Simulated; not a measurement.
MnSn₂ (I4/mcm, No. 140) was calculated with PBEsol (plane waves, PAW).

Settings: plane-wave cutoff 500 eV, 14×14×14 k mesh, Fermi–Dirac smearing 0.1 eV, ferromagnetic start (Mn moments parallel), scalar-relativistic PAW data made under PBE.

Cell (relaxed at this level):

Space group I4/mcm (No. 140); a = 6.4984 Å, b = 6.4984 Å, c = 5.3262 Å, α = 90.00°, β = 90.00°, γ = 90.00°

```
atom  site  symmetry       x       y       z
----  ----  --------  ------  ------  ------
Mn      4a       422  0.0000  0.0000  0.2500
Sn      8h      m.2m  0.3357  0.1643  0.0000
```
(The calculation used a cell of 6 atoms; values per cell refer to that cell.)

### Question
What does this level give for the magnetic moment (largest site, within a sphere)?

### Answer

- magnetic moment (largest site, within a sphere): 2.19 μB

The run finds no gap.

Note: the ferromagnetic order was assumed, not searched for or taken from measurement (real MnSn₂ orders antiferromagnetically); the volume lies 7 % below that of the published cell.

Moments are spin moments.

Spin–orbit coupling is not included.

The program is a code for electronic structure.
